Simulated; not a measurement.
Start of a relaxation of (In,Ga)2O3 alloy cell Ga3In5O12 (bixbyite start), prepared with a machine-learned potential:

```
CELL_PARAMETERS angstrom
     -4.98415     4.99389     4.98987
      4.98818    -4.96997     4.96998
      4.97914     4.96496    -4.96595
ATOMIC_POSITIONS crystal
  In 0.50616 0.00073 0.99620
  Ga 0.49605 0.50800 0.49598
  Ga 0.00925 0.49567 0.00961
  In 0.99238 0.99878 0.49837
  In 0.73201 0.47582 0.25850
  In 0.74996 0.27892 0.53298
  In 0.24833 0.22869 0.97853
  Ga 0.52570 0.74456 0.27820
  Ga 0.98062 0.25659 0.21577
  Ga 0.75971 0.01670 0.73696
  In 0.75166 0.78471 0.02720
  In 0.47302 0.25005 0.71592
  Ga 0.25288 0.70913 0.45796
  In 0.02558 0.74889 0.78416
  In 0.27733 0.53166 0.73940
  In 0.22096 0.96072 0.25335
  O  0.51116 0.24493 0.97313
  O  0.46356 0.23920 0.45173
  O  0.27136 0.00637 0.04062
  O  0.03649 0.48869 0.78026
  O  0.22734 0.26908 0.73356
  O  0.46200 0.48471 0.24598
  O  0.77041 0.23580 0.27837
  O  0.96686 0.96264 0.73546
  O  0.76166 0.73029 0.26209
  O  0.54346 0.54024 0.75287
  O  0.74021 0.00381 0.95129
  O  0.98321 0.52429 0.24156
  O  0.52844 0.77164 0.55333
  O  0.25598 0.76674 0.70745
  O  0.95632 0.70536 0.00066
  O  0.23594 0.94774 0.50684
  O  0.75813 0.54517 0.53825
  O  0.48987 0.76243 0.04176
  O  0.04691 0.28905 0.02648
  O  0.73149 0.01060 0.47780
  O  0.22955 0.45267 0.44394
  O  0.27983 0.72049 0.22702
  O  0.01098 0.05703 0.26934
  O  0.73726 0.25143 0.78115
```

Calculation: PBE (plane waves to 420 eV, PAW). Spin–orbit coupling is left out. Its k-point mesh 3×3×3, Fermi–Dirac width 0.01 eV.

Held fixed: nothing of the cell; free forces relaxed under 0.03 eV/Å.

**Question.** What does it relax into, and how much energy is released?

**Answer.** The energy falls by 0.057 eV, and the end has space group P1.

```
CELL_PARAMETERS angstrom
     -4.97416     5.01456     5.00396
      5.00107    -4.92922     4.94550
      4.98146     4.93651    -4.91865
ATOMIC_POSITIONS crystal
  In 0.50660 0.00172 0.99619
  Ga 0.49748 0.50647 0.49671
  Ga 0.00745 0.49594 0.00841
  In 0.99219 0.99869 0.49875
  In 0.72726 0.47295 0.25614
  In 0.75127 0.28237 0.53651
  In 0.24687 0.22665 0.97690
  Ga 0.52868 0.74601 0.28448
  Ga 0.97867 0.25946 0.21612
  Ga 0.76358 0.01986 0.73778
  In 0.75138 0.78666 0.02991
  In 0.46917 0.24784 0.71260
  Ga 0.25248 0.70689 0.45608
  In 0.02867 0.74841 0.78451
  In 0.28216 0.53403 0.74276
  In 0.21828 0.95972 0.25156
  O  0.50954 0.24540 0.97110
  O  0.46083 0.23838 0.44922
  O  0.27206 0.00406 0.04000
  O  0.03972 0.49019 0.78142
  O  0.22516 0.26787 0.73006
  O  0.46029 0.48072 0.24401
  O  0.76605 0.23468 0.27763
  O  0.97025 0.96253 0.73731
  O  0.76361 0.73164 0.26649
  O  0.54487 0.54145 0.75573
  O  0.73699 0.00240 0.94829
  O  0.97824 0.51815 0.23794
  O  0.53328 0.77084 0.55059
  O  0.25788 0.76560 0.70715
  O  0.95606 0.70806 0.00133
  O  0.23469 0.94648 0.50439
  O  0.76161 0.54583 0.54023
  O  0.49166 0.76326 0.04515
  O  0.04464 0.28664 0.02256
  O  0.73559 0.01515 0.48225
  O  0.22979 0.45467 0.44377
  O  0.27950 0.71947 0.22921
  O  0.00945 0.05794 0.26722
  O  0.73603 0.25493 0.78153
```
